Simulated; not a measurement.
Band offsets of ZnSe less BeTe at a (001) junction, both in the zinc blende type on the lattice of ZnSe strained by +2 %, from a 6/6 superlattice relaxed at PBE. Its two interfaces are abrupt and unlike, one with Zn–Te bonds and the other with Be–Se bonds; the offsets of either alone can differ from those given. Every level ran on that geometry; hybrids on coarser meshes.

Values marked by level come from PBE (plane waves to 420 eV, PAW); r2SCAN (plane waves to 500 eV, PAW); HSE06 (plane waves to 420 eV, PAW); HSE06 with spin-orbit coupling (plane waves to 420 eV, PAW). Geometries and values that name no level are of the first. Values not marked SOC have no spin–orbit coupling. Its k-point mesh 6×6×1, Fermi–Dirac width 0.01 eV. HSE06 ran on meshes of its own (5×5×4, 4×4×1, 4×4×3); its edges and gaps are taken over the mesh and over extra points off it, mostly where PBE has its edges.

```tsv
level	valence offset (eV)	conduction offset (eV)	alignment
PBE	-0.51	-1.23	type II
r2SCAN	-0.59	-1.10	type II
HSE06 edges, PBE line-up	[?]	[?]	[?]
HSE06	[?]	[?]	–
HSE06+SOC	[?]	[?]	[?]
```

Task: Some entries are withheld; supply them.

Result: 
- HSE06 edges, PBE line-up, valence offset (eV): -0.69
- HSE06 edges, PBE line-up, conduction offset (eV): -0.99
- HSE06 edges, PBE line-up, alignment: type II
- HSE06, valence offset (eV): -0.72
- HSE06, conduction offset (eV): -1.02
- HSE06+SOC, valence offset (eV): -0.85
- HSE06+SOC, conduction offset (eV): -1.02
- HSE06+SOC, alignment: type II

Against the last row, PBE's valence offset differs by +0.34 eV and its conduction offset by -0.21 eV (PBE less that row).
